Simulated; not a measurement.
**One structure in several materials: (11-20) film, 3 layers, bare**

These are PBE (plane waves to 420 eV, PAW) values and carry that method's errors.

Model cells with vacuum, each cut from its own PBE crystal and relaxed in the symmetry of the start; in-plane lattice held, smallest surface cell. Spin was allowed only where a name says so.

Spin-orbit coupling is left out.

```csv
material,gap (eV)
"ZnSe (wurtzite, the less common polytype)",…
"GaAs (wurtzite, the less common polytype)",0.92
"AlP (wurtzite, the less common polytype)",1.33
InN (wurtzite),0.38
"GaP (wurtzite, the less common polytype)",1.16
"InP (wurtzite, the less common polytype)",…
"InAs (wurtzite, the less common polytype)",1.09
```

Question: Fill in the missing entries.

Answer: 
- ZnSe (wurtzite, the less common polytype), gap (eV): 2.24
- InP (wurtzite, the less common polytype), gap (eV): 1.33
